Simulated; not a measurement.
Density of states of AlSb (F-43m) below the valence band maximum, r2SCAN with spin-orbit coupling, rigid bands; cell volume 58.9 Å³.

| energy from edge (eV) | 10⁻³ states/eV/cell |
|---|---|
| 0.006 | 15.5 |
| 0.031 | 34.9 |
| 0.056 | 49.5 |
| 0.081 | 62.9 |
| 0.106 | 76.6 |
| 0.131 | 90.5 |
| 0.156 | 105 |
| 0.181 | 120 |
| 0.206 | 136 |
| 0.231 | 153 |
| 0.256 | 170 |
| 0.281 | 188 |
| 0.319 | 216 |
| 0.344 | 234 |
| 0.369 | 255 |
| 0.394 | 274 |
| 0.419 | 295 |
| 0.444 | 315 |
| 0.469 | 335 |
| 0.494 | 356 |
| 0.519 | 379 |
| 0.544 | 402 |
| 0.569 | 424 |
| 0.594 | 449 |

Question: What effective density of states at 300 K does this give (∫ g(E) exp(−E/k_BT) dE, both spins, divided by the cell's size)?

Answer: 1.3e19 cm⁻³, a density-of-states mass of 0.65 mₑ, valleys and band degeneracy included.

Geometry: cell and atoms relaxed with r2SCAN.
